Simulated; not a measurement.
```
CELL_PARAMETERS angstrom
      4.29921     0.00000     0.00000
      0.00000     6.08000     0.00000
      0.00000     0.00000    13.22351
ATOMIC_POSITIONS crystal
  Ga 0.00000 0.99855 0.02144
  Sb 0.50000 0.24082 0.98827
  Ga 0.50000 0.49855 0.14952
  Sb 0.00000 0.74082 0.18269
  Cu 0.00000 0.99238 0.33456
  I  0.50000 0.25135 0.34225
  Cu 0.50000 0.50838 0.50273
  I  0.00000 0.75852 0.50559
  Cu 0.00000 0.00838 0.66823
  I  0.50000 0.25852 0.66537
  Cu 0.50000 0.49238 0.83640
  I  0.00000 0.75135 0.82871
```

These are PBE (plane waves to 420 eV, PAW) values and carry that method's errors. Spin–orbit coupling is left out; with elements this heavy it can move edges by tenths of an eV. Its k-point mesh 7×5×3, Fermi–Dirac width 0.01 eV.

Task: This cell holds two materials in layers. Name them, and give its gap.

Result: A (110) superlattice of 2 layers of GaSb and 4 of CuI (both in the zinc blende type), in-plane lattice that of CuI; the cell holds Ga2Sb2Cu4I4.
- strain of bulk GaSb held on this lattice, in plane and along the normal: -2.17 %, then +1.34 %
- PBE gap of the superlattice over the mesh and listed points off it: 0.69 eV
